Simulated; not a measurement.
```yaml
crystal:
  lattice:
    - [4.01120, 4.00622, -0.00233]
    - [-4.01216, 4.00718, 0.00179]
    - [-0.00423, -0.00052, 7.92190]
  atoms:
    - { symbol: Sr, position: [0.00105, 0.99387, 0.98338] }
    - { symbol: Sr, position: [0.99654, 0.99873, 0.52123] }
    - { symbol: Sr, position: [0.49797, 0.49762, 0.98385] }
    - { symbol: Sr, position: [0.49960, 0.49498, 0.52076] }
    - { symbol: Hf, position: [0.49879, 0.99630, 0.25230] }
    - { symbol: Ge, position: [0.49879, 0.99631, 0.75230] }
    - { symbol: Hf, position: [0.99879, 0.49630, 0.25230] }
    - { symbol: Ge, position: [0.99878, 0.49631, 0.75230] }
    - { symbol: O, position: [0.48717, 0.98322, 0.98744] }
    - { symbol: O, position: [0.51043, 0.00936, 0.51717] }
    - { symbol: O, position: [0.00903, 0.51045, 0.98744] }
    - { symbol: O, position: [0.98857, 0.48214, 0.51716] }
    - { symbol: O, position: [0.18907, 0.80600, 0.26279] }
    - { symbol: O, position: [0.25766, 0.73745, 0.73910] }
    - { symbol: O, position: [0.80852, 0.18659, 0.24182] }
    - { symbol: O, position: [0.73992, 0.25515, 0.76550] }
    - { symbol: O, position: [0.30868, 0.30615, 0.25114] }
    - { symbol: O, position: [0.23977, 0.23729, 0.75377] }
    - { symbol: O, position: [0.68890, 0.68643, 0.25347] }
    - { symbol: O, position: [0.75782, 0.75530, 0.75084] }
```

Method: PBE (plane waves to 420 eV, PAW). Spin–orbit coupling is left out; PBE gaps are too small against experiment. Its k-point mesh 4×4×3, Fermi–Dirac width 0.01 eV.

**Question.** Give the composition and order of this alloy cell, and its volume, bond lengths and gap.

**Answer.** A 20-atom cell of Sr(Hf,Ge)O3 started in the perovskite structure, site fractions Hf 0.500, Ge 0.500, short-range order +0.33 among the nearest mixed sites of the first mixed sublattice (0 is random, a negative value favours unlike neighbours), space group P-1 at the end.
```
Item                                                                                                                                                                                                                                  Value
---------------------------------------------------------  --------------------------------------------------------------------------------------------------------------------------------------------------------------------------------
volume per atom                                                                                                                                                                                                                    12.73 Å³
O–Sr bonds (within 1.22 times the sum of covalent radii)                                                                                                                                       2.745 Å on average, from 2.566 to 2.930 (40)
Hf–Sr bonds (within 1.22 times the sum of covalent radii)                                                                                                                                      3.545 Å on average, from 3.534 to 3.559 (16)
Ge–Sr bonds (within 1.22 times the sum of covalent radii)                                                                                                                                      3.376 Å on average, from 3.364 to 3.386 (16)
Hf–O bonds (within 1.22 times the sum of covalent radii)                                                                                                                                       2.075 Å on average, from 2.062 to 2.101 (12)
check of the structure type                                not passed: over a tenth of the atoms count other neighbours than the ideal type within 1.2 times their shortest bond (scaled by covalent radii), so no mixing enthalpy is given
PBE gap over the mesh and listed points off it                                                                                                                                                                                      1.95 eV
```
